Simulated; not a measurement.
End structure of a constructed model of the (111) surface of fcc Ag, a layer of Ru in place of the third plane (bottom of the slab: a bare face, its two planes held):

```xyz
6
Lattice="2.9334 0.0000 0.0000 -1.4667 2.5404 0.0000 0.0000 0.0000 28.0000" Properties=species:S:1:pos:R:3 pbc="T T T"
Ag     0.0000     1.6936     8.0063
Ag     1.4667     0.8468    10.4014
Ag     0.0000     0.0000    12.7768
Ru     0.0000     1.6936    15.0476
Ag     1.4667     0.8468    17.3188
Ag     0.0000     0.0000    19.6820
```

Slab: 6 atoms, 12.0 Å thick at the start with caps and adatoms (thin: gaps and levels are the slab's own); k 15x15x1, smearing 0.1 eV, dipole-corrected; 2 atoms held, the rest relaxed; symmetry of the start imposed; no spin, no spin-orbit, no U. In PBE it is, or lies within 0.01 eV a 1x1 cell of, the lowest of the 2 structures of its composition computed so far; larger cells were not tried.

Question: Give the work function of the top face at the level the program with PBE.

Answer: 4.25 eV
